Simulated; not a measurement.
```yaml
crystal:
  lattice:
    - [2.69406, -4.66626, 0.00000]
    - [2.68025, 1.54744, 4.64578]
    - [-5.43704, -3.13908, 4.70439]
  atoms:
    - { symbol: Na, position: [0.99799, 0.47883, 0.73480] }
    - { symbol: Li, position: [0.50974, 0.93112, 0.21129] }
    - { symbol: Li, position: [0.99026, 0.43112, 0.21129] }
    - { symbol: Na, position: [0.50201, 0.97883, 0.73480] }
    - { symbol: Nb, position: [0.99977, 0.98958, 0.00419] }
    - { symbol: Nb, position: [0.50246, 0.51188, 0.49299] }
    - { symbol: Nb, position: [0.99754, 0.01188, 0.49299] }
    - { symbol: Nb, position: [0.50023, 0.48958, 0.00419] }
    - { symbol: O, position: [0.71606, 0.25706, 0.55989] }
    - { symbol: O, position: [0.19751, 0.71868, 0.07203] }
    - { symbol: O, position: [0.20354, 0.33807, 0.46987] }
    - { symbol: O, position: [0.69329, 0.82921, 0.98514] }
    - { symbol: O, position: [0.07686, 0.02913, 0.77148] }
    - { symbol: O, position: [0.60228, 0.54803, 0.26411] }
    - { symbol: O, position: [0.78394, 0.75706, 0.55989] }
    - { symbol: O, position: [0.30249, 0.21868, 0.07203] }
    - { symbol: O, position: [0.29646, 0.83807, 0.46987] }
    - { symbol: O, position: [0.80671, 0.32921, 0.98514] }
    - { symbol: O, position: [0.89772, 0.04803, 0.26411] }
    - { symbol: O, position: [0.42314, 0.52913, 0.77148] }
```

Methods: PBE (plane waves to 420 eV, PAW); HSE06 (plane waves to 420 eV, PAW). Geometries and values that name no level are of the first. Spin–orbit coupling is left out; the runs are not spin-polarised; PBE gaps are too small against experiment. Its k-point mesh 4×4×3, Fermi–Dirac width 0.01 eV. HSE06 ran on meshes of its own (3×3×2); its edges and gaps are taken over the mesh and over extra points off it, mostly where PBE has its edges.

Question: Give the composition and order of this alloy cell, and its volume, bond lengths and gap.

Answer: A 20-atom cell of (Li,Na)NbO3 started in the LiNbO3 type structure, site fractions Li 0.500, Na 0.500, short-range order +0.33 in the first shell of the mixed sites (0 is random, a negative value favours unlike neighbours), space group Pc at the end.
* **volume per atom**: 11.78 Å³
* **Nb–O bonds**: 2.023 Å on average, from 1.873 to 2.234 (24)
* **Na–Nb bonds**: 3.399 Å on average, from 3.275 to 3.642 (16)
* **Na–O bonds**: 2.413 Å on average, from 2.321 to 2.547 (12)
* **Li–Nb bonds**: 3.230 Å on average, from 3.027 to 3.479 (12)
* **PBE gap over the mesh and listed points off it**: 3.06 eV
* **HSE06 gap (3×3×2 mesh)**: 4.45 eV
